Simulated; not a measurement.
Take CdI2 in the CdI2 type structure (space group P-3m1, No. 164; a = 4.242 Å, c = 6.822 Å; layered, stacked along the Cartesian z axis) as the base. Axes: x lies along a and z along c of the hexagonal cell.

The values are results of PBE-D3(BJ) (PAW, no spin-orbit coupling), not measurements.

For the base:

```
Property                Value
-------------------  --------
Pressure             0.00 GPa
Band gap              2.30 eV
Smallest direct gap   2.57 eV
```

Perturbation: the cell is compressed by 1.50 % along x with no lateral relaxation, atoms relaxed at fixed cell.

How does this affect the pressure?

The pressure (mean of the normal stresses, compression positive) goes from zero to 0.35 GPa.

What happens to the band gap?

The band gap falls by 0.09 eV (2.30 eV → 2.21 eV).

What happens to the smallest direct gap?

The smallest direct gap rises by 0.04 eV to 2.61 eV.

With I present, leaving out spin-orbit coupling can change the band edges. The cells carry an imposed strain or load. Stability against distortions was not tested.
